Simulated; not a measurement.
# How the cohesive energy of SnO (model structure, started from the h-BN type, P6₃/mmc, No. 194, 4 atoms in the cell) moves with the method

No measured value is used here.

```tsv
level (code)	value (eV/atom)	cell (Å³/atom)
LDA	4.89	18.25
PBE	3.95	19.74
PBEsol	4.31	18.80
PBE-D3(BJ)	4.16	19.29
r²SCAN	3.77	19.13
r²SCAN+rVV10	3.93	18.87
```

Free atoms are spin-polarised, in the lowest state found; at levels without +SOC their spin–orbit coupling is left out.  Density-functional levels without +SOC have no spin–orbit coupling, which shifts binding energies of heavy elements. Each level is taken at its own relaxed cell. At PBE-D3(BJ) an interatomic distance lies near a switch of the dispersion term, which can move the cell. Cutoffs differ between the levels. The program's density-functional and Hartree–Fock values are scalar-relativistic unless marked +SOC, with PAW data made under PBE.

A model structure was made by putting elements into a prototype or built by hand; it is no filed structure, need not be a known phase, and can be a saddle point held by its symmetry.

The program is a quantum-chemistry and plane-wave code.
